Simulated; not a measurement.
Base system: GaN in the zinc blende structure (space group F-43m, No. 216; a = 4.549 Å).

(Cell as relaxed with PBE.)

Levels (PAW): PBE (420 eV, no spin-orbit coupling); r2SCAN (500 eV, no spin-orbit coupling).

Each level relaxes its own structure.

```json
[
 {"base": "volume per atom", "PBE": "11.76 Å³", "r2SCAN": "11.37 Å³"},
 {"base": "lattice parameter a", "PBE": "4.549 Å", "r2SCAN": "4.498 Å"},
 {"base": "band gap", "PBE": "1.54 eV", "r2SCAN": "2.17 eV"}
]
```

Now apply this change: full substitution Ga → In, then cell and atoms are relaxed.

```
quantity              PBE  r2SCAN
---------------  --------  ------
volume per atom  16.09 Å³       ?
band gap             zero       ?
```

**Question.** Given the PBE results, estimate those of r2SCAN.

**Answer.** 
- volume per atom, r2SCAN: 15.62 Å³
- band gap, r2SCAN: zero

PBE's volume per atom lies 0.47 Å³ above r2SCAN's (3.0 %); the two agree on the band gap. Neither level is exact; r2SCAN is the comparison here, not a measurement.

No phonon test of stability was made. All final runs are without spin polarisation. This is not the structure that InN has at room temperature and ambient pressure. This is not the structure that GaN has at room temperature and ambient pressure. The zero or small gap of InN can change with the level of theory.
